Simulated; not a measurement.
This concerns the reaction energy. Reaction: 1/2 Au (fcc) + 1/2 Cu (fcc) → 1/2 CuAu (P4/mmm). Negative: the products are lower in energy.

CuAu (P4/mmm), 32 atoms in the cell, a perfect crystal on its own lattice vectors, relaxed with PBE; spin state with PBE: run without spin, k-point mesh 5×5×5 on the run's own vectors.

Au (fcc, Fm-3m), 1 atom in the cell, k-point mesh 24×24×24 on the run's own vectors. Conventional cell: a = b = c = 4.158 Å, α = β = γ = 90.00°.

Cu (fcc, Fm-3m), 1 atom in the cell; spin state with PBE: run without spin, k-point mesh 28×28×28 on the run's own vectors. Conventional cell: a = b = c = 3.629 Å, α = β = γ = 90.00°.

Plane-wave PAW calculations with the program, its PAW set soft_1, cutoff 420 eV. The structures are at rest with PBE. Neutral cells; Fermi-Dirac smearing of at most 0.10 eV in the solids, energies taken to zero width. A dispersion term (D3(BJ), or D4 for r2SCAN) was computed beside these levels and is taken off wherever the name lacks it. Static lattices, no vibrational contributions. No structure search was made; lower ones may exist. The runs are scalar-relativistic, without spin-orbit coupling.

Question: Estimate the value that PBE returns for this input.

Answer: -0.05 eV, for 1/2 Au (fcc) + 1/2 Cu (fcc) → 1/2 CuAu (P4/mmm).
